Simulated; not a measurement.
Cell and atoms of liquid or glassy (it is in mid-quench) Ta₁₈O₄₀: The frame is taken from the quench, at a set temperature of 1885 K (mean kinetic temperature of the ramp that ends there 1770 K), run with the CHGNet potential and a short-range wall. O atoms were pushed apart under 1.9 Å during the dynamics, to hinder bonds among them. The volume is set by the preparation, not predicted. It is a model cell: composition and starting density were chosen by hand, and all elements were melted together. Formal charges leave 10 electrons over. Levels lie close to the Fermi energy in this frame, and no moments were tried. The stretch lasted under a few ps.

```yaml
crystal:
  lattice:
    - [9.55932, 0.00000, 0.00000]
    - [0.00000, 9.55932, 0.00000]
    - [0.00000, 0.00000, 9.55932]
  atoms:
    - { symbol: Ta, position: [0.64359, 0.96861, 0.61746] }
    - { symbol: Ta, position: [0.86053, 0.27358, 0.67405] }
    - { symbol: Ta, position: [0.36730, 0.49330, 0.91016] }
    - { symbol: Ta, position: [0.15169, 0.20440, 0.88882] }
    - { symbol: Ta, position: [0.74656, 0.32466, 0.35518] }
    - { symbol: Ta, position: [0.57976, 0.71771, 0.10297] }
    - { symbol: Ta, position: [0.26237, 0.05714, 0.57972] }
    - { symbol: Ta, position: [0.50691, 0.36935, 0.65080] }
    - { symbol: Ta, position: [0.17965, 0.66724, 0.66434] }
    - { symbol: Ta, position: [0.12128, 0.29803, 0.37893] }
    - { symbol: Ta, position: [0.64036, 0.18373, 0.94102] }
    - { symbol: Ta, position: [0.78689, 0.95190, 0.24106] }
    - { symbol: Ta, position: [0.31896, 0.55218, 0.38901] }
    - { symbol: Ta, position: [0.95702, 0.93217, 0.78906] }
    - { symbol: Ta, position: [0.38418, 0.03253, 0.04215] }
    - { symbol: Ta, position: [0.11777, 0.01973, 0.26581] }
    - { symbol: Ta, position: [0.85765, 0.62018, 0.84810] }
    - { symbol: Ta, position: [0.01015, 0.43226, 0.11904] }
    - { symbol: O, position: [0.97533, 0.78762, 0.92651] }
    - { symbol: O, position: [0.43690, 0.99064, 0.58740] }
    - { symbol: O, position: [0.48768, 0.85485, 0.02792] }
    - { symbol: O, position: [0.52986, 0.13143, 0.13387] }
    - { symbol: O, position: [0.13480, 0.97038, 0.71816] }
    - { symbol: O, position: [0.77853, 0.15189, 0.28951] }
    - { symbol: O, position: [0.30606, 0.33910, 0.39157] }
    - { symbol: O, position: [0.65177, 0.95081, 0.41020] }
    - { symbol: O, position: [0.36212, 0.24364, 0.60566] }
    - { symbol: O, position: [0.78288, 0.27405, 0.84784] }
    - { symbol: O, position: [0.79398, 0.49578, 0.70158] }
    - { symbol: O, position: [0.21758, 0.63620, 0.85941] }
    - { symbol: O, position: [0.15377, 0.54098, 0.51471] }
    - { symbol: O, position: [0.28272, 0.06814, 0.36530] }
    - { symbol: O, position: [0.03750, 0.27590, 0.73315] }
    - { symbol: O, position: [0.33290, 0.08493, 0.86259] }
    - { symbol: O, position: [0.21885, 0.35082, 0.01563] }
    - { symbol: O, position: [0.58859, 0.05622, 0.80013] }
    - { symbol: O, position: [0.75713, 0.99451, 0.06008] }
    - { symbol: O, position: [0.71704, 0.76576, 0.24786] }
    - { symbol: O, position: [0.70348, 0.61735, 0.97965] }
    - { symbol: O, position: [0.00498, 0.76365, 0.64852] }
    - { symbol: O, position: [0.95508, 0.46736, 0.93291] }
    - { symbol: O, position: [0.00174, 0.09289, 0.93702] }
    - { symbol: O, position: [0.39258, 0.51470, 0.70009] }
    - { symbol: O, position: [0.84185, 0.05012, 0.65426] }
    - { symbol: O, position: [0.65831, 0.22682, 0.55193] }
    - { symbol: O, position: [0.04947, 0.20989, 0.20843] }
    - { symbol: O, position: [0.06013, 0.11851, 0.47552] }
    - { symbol: O, position: [0.32451, 0.71760, 0.53868] }
    - { symbol: O, position: [0.20263, 0.98771, 0.07197] }
    - { symbol: O, position: [0.73976, 0.80494, 0.70172] }
    - { symbol: O, position: [0.97260, 0.89894, 0.22584] }
    - { symbol: O, position: [0.17050, 0.52843, 0.25847] }
    - { symbol: O, position: [0.81629, 0.43479, 0.20171] }
    - { symbol: O, position: [0.41483, 0.66680, 0.25279] }
    - { symbol: O, position: [0.56097, 0.45594, 0.45506] }
    - { symbol: O, position: [0.92076, 0.35396, 0.45077] }
    - { symbol: O, position: [0.45317, 0.63381, 0.99953] }
    - { symbol: O, position: [0.55416, 0.36591, 0.86647] }
```

Level of theory: PBE, scalar-relativistic without spin-orbit coupling (plane waves to 420 eV, PAW). Sampling: the zone centre alone; Fermi-Dirac width 0.1 eV; no spin polarisation. One k-point is coarse where levels lie close to the Fermi energy, as here: forces can move by some tenths of an eV/Å on a denser mesh.

Task: What static pressure (without the ions' kinetic part) does the frame have on this sampling and cutoff?

Result: 0.81 GPa

Task: Which atoms bear the largest forces, and how large is the r.m.s. force component?

Result: Ta6 (8.59 eV/Å along [0.53, -0.13, 0.84]), O57 (7.51 eV/Å along [-0.56, -0.69, -0.45]), O21 (7.16 eV/Å along [-0.31, 0.93, -0.22]), Ta8 (5.60 eV/Å along [0.44, -0.59, -0.67]), Ta2 (5.47 eV/Å along [-0.57, 0.21, -0.79]), Ta15 (4.21 eV/Å along [0.92, -0.38, -0.07]), Ta5 (3.82 eV/Å along [-0.46, 0.46, 0.76]), O49 (3.79 eV/Å along [-0.61, -0.05, 0.79]). The r.m.s. component is 1.72 eV/Å.
